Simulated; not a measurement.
Consider this model of partly ordered Zr19O36 on rock-salt TiN (001). Atoms 1 to 64 are the crystal's; the lateral cell is the crystal's, and c was relaxed. No test for moments was run.

```xyz
119
Lattice="8.4938 0.0000 0.0000 0.0000 8.4938 0.0000 0.0000 0.0000 19.5600" Properties=species:S:1:pos:R:3 pbc="T T T"
N      1.9308     2.1860     0.2447
N      8.3222     0.0609     0.3482
N      1.9333     6.4411     0.2367
N      8.2687     4.2769     0.3733
N      6.2057     2.1650     0.3449
N      4.1223     0.0722     0.1940
N      6.1690     6.3727     0.2749
N      4.0677     4.2999     0.3460
N      1.9358     0.0577     2.3932
N      8.3026     2.1774     2.4741
N      1.9205     4.3059     2.4343
N      8.2954     6.4235     2.4534
N      6.1836     0.0512     2.4397
N      4.0566     2.1831     2.4159
N      6.1738     4.2974     2.4890
N      4.0511     6.4282     2.4137
N      1.9206     2.1827     4.5517
N      8.2984     0.0539     4.5786
N      1.9244     6.4315     4.5504
N      8.2946     4.3052     4.5998
N      6.1558     2.1803     4.5822
N      4.0373     0.0613     4.5193
N      6.1638     6.4274     4.5518
N      4.0321     4.3076     4.5776
N      1.9061     0.0651     6.6270
N      8.2677     2.1671     6.7860
N      1.9111     4.3096     6.6581
N      8.3024     6.4314     6.7935
N      6.1458     0.0594     6.7035
N      4.0237     2.1784     6.6577
N      6.1393     4.3035     6.7767
N      4.0380     6.4424     6.6634
Ti     8.2575     2.2004     0.4881
Ti     1.8540     0.1015     0.3440
Ti     8.2670     6.3765     0.3653
Ti     1.8731     4.2828     0.3866
Ti     4.1026     2.2735     0.3504
Ti     6.3029     0.1051     0.3414
Ti     4.0711     6.3359     0.3635
Ti     6.2084     4.1996     0.5005
Ti     8.3027     0.0296     2.4938
Ti     1.9485     2.1725     2.3786
Ti     8.3031     4.3252     2.5239
Ti     1.9319     6.4406     2.3905
Ti     4.0681     0.0576     2.4047
Ti     6.1539     2.1502     2.5051
Ti     4.0345     4.3127     2.4786
Ti     6.1684     6.4334     2.3862
Ti     8.2922     2.1825     4.6324
Ti     1.9267     0.0552     4.4979
Ti     8.2832     6.4223     4.6117
Ti     1.9175     4.3154     4.5178
Ti     4.0407     2.1837     4.5232
Ti     6.1573     0.0414     4.5902
Ti     4.0529     6.4357     4.5202
Ti     6.1572     4.3202     4.6157
Ti     8.4022     0.0496     6.5952
Ti     1.9591     2.1779     6.6316
Ti     8.4046     4.2983     6.6283
Ti     2.0021     6.4449     6.6369
Ti     3.9238     0.0678     6.5677
Ti     6.0705     2.2228     6.6242
Ti     3.9333     4.3182     6.6308
Ti     6.0681     6.3865     6.6398
Zr     6.1246     6.0541    17.6782
Zr     3.6921     2.3877     9.6878
Zr     6.5322     2.7326    12.6351
Zr     8.4865     6.4289     9.0226
Zr     0.7919     4.2247    11.6444
Zr     5.9757     4.3900     8.9734
Zr     8.0387     7.9369    16.2173
Zr     0.5920     2.2965    14.7344
Zr     3.7769     1.0949    13.3425
Zr     1.5341     7.2788    13.5662
Zr     4.0146     4.8718    12.2282
Zr     1.9226     6.3095    17.6271
Zr     4.2895     0.1735    17.5349
Zr     5.9663     7.2966    13.7569
Zr     8.3833     2.1578     8.9661
Zr     5.0800     2.8852    15.7318
Zr     5.9842     0.0038     8.7294
Zr     1.8792     2.2947    17.6016
Zr     2.9048     7.6949    10.3130
O      6.0614     2.1562     8.9017
O      4.0083     2.2340    17.6879
O      0.1649     1.3881    16.5275
O      1.3702     6.9881    15.6724
O      3.7935     7.5402    13.6028
O      1.9639     6.6362     8.8499
O      8.0112     2.6089    11.0549
O      4.1824     6.3717    10.9488
O      2.1580     3.0106    15.5872
O      6.3154     8.3612    17.7592
O      4.0247     4.1625     8.7166
O      2.0861     5.3462    12.9942
O      8.3780     3.6289    13.3419
O      1.4464     7.7468    11.6185
O      1.8432     4.3280    17.8408
O      1.7640     0.9533    13.7561
O      6.2321     6.9235    15.6781
O      2.1662     0.0718    17.7566
O      3.9590     0.3137     8.8446
O      8.2585     6.4763    17.7078
O      6.2638     6.4468     8.8928
O      4.4913     0.9254    15.4687
O      5.8856     4.2092    16.9888
O      8.2746     5.7082    10.9385
O      8.0138     7.8353    14.0661
O      4.0446     6.5261    17.6472
O      4.4748     3.0949    13.6641
O      8.1687     4.2733     8.7581
O      5.8847     0.7920    12.7707
O      8.1144     0.0448     8.9938
O      3.5668     1.0436    11.3049
O      5.7967     5.4532    13.1335
O      5.3299     3.5844    11.0835
O      1.8844     2.1102     8.8708
O      6.8028     2.4562    14.8093
O      2.6621     3.6334    11.1029
```

Computed with PBE, scalar-relativistic without spin-orbit coupling (plane waves to 420 eV, PAW).

The film was packed at random, melted and quenched on the CHGNet potential while the crystal's atoms were held, annealed with the faces free, and all was then relaxed with DFT. O and N atoms were pushed apart under 1.9 Å during the dynamics, to hinder bonds among them. The hot cell started wider than the set density and was brought back towards it in steps. It is the lowest in DFT energy of 8 quenches. It is a model cell: composition and starting density were chosen by hand. No dispersion term was used.

Neighbours within N-N 1.70 Å, N-Ti 2.44 Å, N-Zr 2.71 Å, N-O 1.64 Å, Ti-Ti 3.12 Å, Ti-Zr 3.27 Å, Ti-O 2.49 Å, Zr-Zr 3.41 Å, Zr-O 2.64 Å, O-O 1.58 Å count as bonded. Two cations that share two anions don't count as bonded, nor two that share one unless they lie closer than Ti-Ti 3.04 Å, Ti-Zr 3.18 Å, Zr-Zr 3.32 Å.

Question: Which bonds join crystal and film, and how many per nm² of interface (two interfaces a cell)?

Answer: Ti-O: 14 (9.7 per nm²), N-Zr: 8 (5.5 per nm²), Ti-Zr: 1 (0.7 per nm²).

Question: Give the coordination and bond lengths of the film's atoms.

Answer: 
```
Item                                                                                                            Value
---------------------------------  ----------------------------------------------------------------------------------
Mean coordination of Zr by anions  5.74 (6 with 5, 12 with 6, 1 with 7); 1 close contacts or bonds to cations besides
Mean coordination of O                                                3.19 (6 with 2, 18 with 3, 11 with 4, 1 with 5)
Mean Zr-O bond                                                                  2.134 Å (spread 0.112 Å, 101 counted)
Bond angle at Zr                                                                            mean 104.1°, spread 29.4°
Bond angle at O                                                                             mean 112.1°, spread 23.5°
```
